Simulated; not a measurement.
We look at the formation energy of SiN (P6₃/mmc) from the elements. Reaction: Si (diamond) + 1/2 N2 (gas) → SiN (P6₃/mmc). The sign is products less reactants. The value is per atom of the solid.

SiN (P6₃/mmc), 8 atoms in the cell; this is a structure built by hand that this text hasn't matched to a measured one, k-point mesh 18×18×4 on the run's own vectors.
```yaml
crystal:
  lattice:
    - [2.88820, 0.00000, 0.00000]
    - [-1.44410, 2.50126, 0.00000]
    - [0.00000, 0.00000, 12.74446]
  atoms:
    - { symbol: Si, position: [0.33333, 0.66667, 0.34462] }
    - { symbol: Si, position: [0.66667, 0.33333, 0.84462] }
    - { symbol: Si, position: [0.66667, 0.33333, 0.65538] }
    - { symbol: Si, position: [0.33333, 0.66667, 0.15538] }
    - { symbol: N, position: [0.66667, 0.33333, 0.38807] }
    - { symbol: N, position: [0.33333, 0.66667, 0.88807] }
    - { symbol: N, position: [0.33333, 0.66667, 0.61193] }
    - { symbol: N, position: [0.66667, 0.33333, 0.11193] }
```

Si (diamond, Fd-3m), 2 atoms in the cell, k-point mesh 10×10×10 on the run's own vectors. Conventional cell: a = 5.4210 Å, b = 5.4210 Å, c = 5.4210 Å, α = 90.00°, β = 90.00°, γ = 90.00°.

An isolated N2 molecule (singlet) in a box of 11 × 11 × 13 Å.

Plane-wave PAW calculations with the program, its PAW set soft_1, cutoff 420 eV, 500 eV for r2SCAN. The structures are at rest with PBE+D3(BJ); other levels are single points on them. HSE06 runs on coarser k-point meshes, mended by the PBE difference between the two meshes. Neutral cells; Fermi-Dirac smearing of at most 0.05 eV in the solids, energies taken to zero width. The lattices are those relaxed with PBE+D3(BJ), so at other levels the solids can be strained, which adds to the spread. A dispersion term (D3(BJ), or D4 for r2SCAN) was computed beside these levels and is taken off wherever the name lacks it. Space groups of crystals are read within 0.01 Å. Static lattices, no vibrational contributions. The structures are the rest points that the relaxations reached, not proven lowest.

Estimate the value that PBE returns for this input.

-0.66 eV/atom, for Si (diamond) + 1/2 N2 (gas) → SiN (P6₃/mmc).

What do the other levels give, and how wide is the spread?


| Level | value (eV/atom) | less PBE |
|---|---|---|
| PBE+D3(BJ) | -0.76 | -0.10 |
| r2SCAN+D4 | -0.87 | -0.21 |
| HSE06 | -0.74 | -0.08 |

The levels shown span 0.21 eV/atom, from r2SCAN+D4 (-0.87) to PBE (-0.66).
